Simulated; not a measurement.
Consider the following.

```yaml
crystal:
  lattice:
    - [0.04409, 3.09538, 3.09538]
    - [3.09538, 0.04409, 3.09538]
    - [3.09538, 3.09538, 0.04409]
  atoms:
    - { symbol: Cd, position: [0.99855, 0.99855, 0.99855] }
    - { symbol: Se, position: [0.75145, 0.75145, 0.75145] }
```

Computed with r2SCAN with spin-orbit coupling, rigid bands (plane waves, PAW). Condition of this run: uniaxial stress along [111] of -1 GPa (compression positive) (the target of the relaxation). Geometry: cell and atoms relaxed with r2SCAN, then loaded as said.

Q: What conductivity effective mass do dilute electrons have at 300 K?

A: 0.102 mₑ.

Q: Predict the dilute holes' conductivity mass at 300 K from the diagonal element σ_xx (n e² τ/σ_xx, x along a cubic axis). Is it the same along [111] and across it?

A: 0.69 mₑ from σ_xx. It isn't the same in all directions: under this tension the holes are heavier along [111] than across it.

Q: And the band gap?

A: 0.87 eV at this level; semilocal functionals usually fall short of the measured gap.

Rigid bands, one relaxation time for all states, no polarons.
